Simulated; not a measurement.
The starting structures come from a database of crystals and need not be the phases stable at ambient conditions.

Crystal: ZnS (P3m1, not sure to be the ambient phase, 28 atoms a cell, 19.6 Å³ an atom); both levels run on this one cell.

Complex bands along the normal of (001) by the program (plane waves, PAW, no spin-orbit coupling). r2SCAN gives a gap of 2.73 eV and a slowest mid-gap decay of 0.174 1/Å.

Question: What does PBE give on the same cell, and what does that do to the current through 2 nm?

Answer: Gap 2.17 eV, κ = 0.148 1/Å. The mid-gap transmission through 2 nm changes by exp(2 × 20 × (0.174 − 0.148)) = a factor of 2.8 against r2SCAN.

The program is a quantum-chemistry and plane-wave code.
